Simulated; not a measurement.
MgO2H2 (P-3m1, No. 164)

Level of theory: PBE-D4 (plane waves, PAW).

Run with plane-wave cutoff 500 eV, 18×18×8 k mesh (along the axes of the cell as run), Fermi–Dirac smearing 0.05 eV, scalar-relativistic PAW data made under PBE.

Cell: relaxed at this level.

* **equilibrium volume per atom**: 8.12 Å³/atom
* **lattice parameter a**: 3.167 Å
* **c axis length**: 4.675 Å
* **band gap**: 4.40 eV (on the SCF k mesh)

Note: a distance lies near a switch of the dispersion term, which can move the cell.

Static lattice: no zero-point or thermal effects.

It cost about 70 core-seconds (a rough figure) of CPU time.
